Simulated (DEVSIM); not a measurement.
Structure: Co/Ta2O5/p-In0.53Ga0.47As capacitor, at 300 K.

```csv
layer (left to right),material,thickness (nm),Na (cm⁻³)
1,Ta2O5,2.70,-
2,In0.53Ga0.47As,910,7.8e17
```

Metal gate on the left, work function 5 eV. Fixed charge at the semiconductor interface 2e12 cm⁻² (in units of +e); no interface traps.

This is a model device: material constants are rounded textbook-type values typed into the input, and sizes, dopings and lifetimes were drawn at random. Values at 300 K.

| parameter | Ta2O5 | In0.53Ga0.47As |
|---|---|---|
| gap (eV) | 4.4 | 0.74 |
| affinity (eV) | 3.3 | 4.51 |
| permittivity | 24 | 13.9 |
| Nc (cm⁻³) | - | 2.1e17 |
| Nv (cm⁻³) | - | 7.7e18 |

DEVSIM, 1D Poisson equation in equilibrium, Boltzmann statistics, complete ionisation; no quantum confinement or tunnelling. Metal contacts follow the ideal Schottky-Mott rule: no Fermi-level pinning, no interface dipoles.

### Question
Tabulate band edges, carrier densities and field at 0.15 V on the gate.

### Answer
Energies count from the Fermi level of the right contact; mesh points crowd at the junctions.

```csv
x (μm),Ec (eV),Ev (eV),n (cm⁻³),p (cm⁻³),field (V/cm)
0.000,1.550,-2.850,< 1e2,< 1e2,-4000
0.0007439,1.550,-2.850,< 1e2,< 1e2,-4000
0.001529,1.549,-2.851,< 1e2,< 1e2,-4000
0.002343,1.549,-2.851,< 1e2,< 1e2,-4000
0.003468,0.358,-0.382,2.0e11,3.0e12,250000
0.005087,0.397,-0.344,4.6e10,1.3e13,230000
0.008061,0.460,-0.280,3.9e9,1.5e14,200000
0.01623,0.589,-0.151,2.7e7,2.2e16,120000
0.02946,0.670,-0.070,1200000,5.1e17,21000
0.05286,0.681,-0.059,770000,7.8e17,230
0.09587,0.681,-0.059,770000,7.8e17,≈ 0
0.2139,0.681,-0.059,770000,7.8e17,≈ 0
0.3919,0.681,-0.059,770000,7.8e17,≈ 0
0.6200,0.681,-0.059,770000,7.8e17,≈ 0
0.7876,0.681,-0.059,770000,7.8e17,≈ 0
0.8452,0.681,-0.059,770000,7.8e17,≈ 0
0.8765,0.681,-0.059,770000,7.8e17,≈ 0
0.8935,0.681,-0.059,770000,7.8e17,≈ 0
0.9048,0.681,-0.059,770000,7.8e17,≈ 0
0.9091,0.681,-0.059,770000,7.8e17,≈ 0
0.9113,0.681,-0.059,770000,7.8e17,≈ 0
0.9127,0.681,-0.059,770000,7.8e17,≈ 0
```
